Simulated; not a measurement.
DFT, LDA, plane waves, its soft PAW files of 3 December, spin-polarised: Lu(CuO2)2, primitive cell, atoms displaced (from the phase in space group 88, mp-754674) (O8Cu4Lu2), 14 atoms, spin-polarised from a ferromagnetic start (1 μB on Cu). Basis and mesh were picked for this test and aren't claimed converged.

```
Quantity                                                                  Result
---------------------------------------  ---------------------------------------
cell                                     6.14, 6.14, 6.14 Å; 126.4, 126.4, 79.3°
distance to the nearest atom                                      1.82 to 2.27 Å
task                                                                single point
k mesh                                                                     4×4×4
hamiltonian.xc                                                               lda
kind of files                                                                paw
scf.occupations.method                                               fermi_dirac
scf.occupations.width                                                    0.05 eV
output.forces                                                               true
magnetization.spin_polarized                                                true
binding of workers (--pin)                                                   off
k-point pools (--kpoint-pools)                                                 1
memory maximum (--max-ram)                                                  8GiB
accuracy                                                        medium (default)
basis.precision                                                   auto (default)
basis.xc_grid                                                        1 (default)
scf.eigensolver.kind                                              auto (default)
scf.convergence.dr2_threshold                                    1e-07 (default)
scf.lower_state_search                                           light (default)
k-points after symmetry (for each spin)                                       36
bands at the start                                                           107
electrons                                                                    174
plane waves at Γ                                                            2847
cutoff (eV)                                                                  420
FFT grid                                                                45×45×45
symmetry operations                                                            1
```

One run each.

All on 4 threads. Base settings, kept where nothing else is said: scf.mixing.algorithm = auto (default), scf.mixing.preconditioner = auto (default), scf.algorithm = auto (default) (scf.mixing.beta, scf.mixing.ndim, scf.mixing.q_tf not set). The settings tried:…
- scf.mixing.preconditioner = kerker
- scf.mixing.preconditioner = ldos
- scf.mixing.algorithm = broyden, scf.mixing.beta = 0.1
- scf.mixing.preconditioner = none
- scf.mixing.algorithm = anderson
- scf.mixing.algorithm = broyden, scf.mixing.beta = 0.7
- scf.mixing.algorithm = msr1
- scf.mixing.preconditioner = resta
- scf.mixing.algorithm = broyden, scf.mixing.beta = 0.3
- scf.mixing.algorithm = broyden, scf.mixing.preconditioner = kerker, scf.mixing.q_tf = 1.5 1/Å
- scf.mixing.algorithm = broyden, scf.mixing.preconditioner = kerker, scf.mixing.q_tf = 0.5 1/Å
- scf.mixing.algorithm = broyden, scf.mixing.preconditioner = none
- scf.mixing.algorithm = broyden, scf.mixing.beta = 1
- scf.mixing.ndim = 4
- scf.mixing.algorithm = broyden, scf.mixing.preconditioner = kerker
- scf.mixing.algorithm = anderson, scf.mixing.ndim = 4
- scf.mixing.algorithm = anderson, scf.mixing.ndim = 16
- scf.mixing.ndim = 16
- scf.mixing.preconditioner = kerker_dos
- scf.mixing.algorithm = broyden
- the base settings
- scf.mixing.algorithm = anderson, scf.mixing.ndim = 1
- scf.algorithm = direct_min
- scf.mixing.preconditioner = local_kerker

Task: Which settings need the fewest SCF iterations, which the most, and do any fail to converge?

Result: Fewest SCF iterations, with those close behind: scf.algorithm = direct_min (17); scf.mixing.preconditioner = ldos (20). Most among those that reach the base run's result: scf.mixing.algorithm = anderson, scf.mixing.ndim = 1 (62). All converged. In the base run the program took: scf.mixing.algorithm MSR1, scf.eigensolver.kind band_cg, --slots 4.

```
setting                                                                                        SCF iterations  applications of H to a band                               end
---------------------------------------------------------------------------------------------  --------------  ---------------------------  --------------------------------
scf.algorithm = direct_min                                                                                 17                       922644  converged, no check of stability
scf.mixing.preconditioner = ldos                                                                           20                       400790                         converged
scf.mixing.algorithm = broyden, scf.mixing.preconditioner = kerker, scf.mixing.q_tf = 1.5 1/Å              26                       461739  converged, no check of stability
scf.mixing.preconditioner = local_kerker                                                                   29                       466053                         converged
scf.mixing.algorithm = anderson, scf.mixing.ndim = 16                                                      29                       505964  converged, no check of stability
scf.mixing.ndim = 16                                                                                       29                       472921                         converged
the base settings                                                                                          30                       493604                         converged
scf.mixing.algorithm = msr1                                                                                30                       501299                         converged
scf.mixing.preconditioner = kerker                                                                         30                       493604                         converged
scf.mixing.algorithm = broyden, scf.mixing.preconditioner = kerker, scf.mixing.q_tf = 0.5 1/Å              30                       477235  converged, no check of stability
scf.mixing.algorithm = anderson                                                                            31                       544458  converged, no check of stability
scf.mixing.algorithm = broyden, scf.mixing.preconditioner = none                                           31                       503287  converged, no check of stability
scf.mixing.preconditioner = none                                                                           32                       507107                         converged
scf.mixing.preconditioner = kerker_dos                                                                     32                       490820                         converged
scf.mixing.preconditioner = resta                                                                          32                       507107                         converged
scf.mixing.algorithm = broyden                                                                             33                       574343  converged, no check of stability
scf.mixing.algorithm = broyden, scf.mixing.preconditioner = kerker                                         33                       574343  converged, no check of stability
scf.mixing.algorithm = broyden, scf.mixing.beta = 0.3                                                      33                       574343  converged, no check of stability
scf.mixing.algorithm = anderson, scf.mixing.ndim = 4                                                       35                       567424  converged, no check of stability
scf.mixing.algorithm = broyden, scf.mixing.beta = 0.7                                                      40                       653457  converged, no check of stability
scf.mixing.ndim = 4                                                                                        43                       673456                         converged
scf.mixing.algorithm = broyden, scf.mixing.beta = 0.1                                                      45                       882584  converged, no check of stability
scf.mixing.algorithm = broyden, scf.mixing.beta = 1                                                        49                       896162  converged, no check of stability
scf.mixing.algorithm = anderson, scf.mixing.ndim = 1                                                       62                      3857854  converged, no check of stability
```

An iteration's cost differs between solvers, so these counts don't give the time. 2 planned settings were not run, for want of time.

Keys are those of the program.
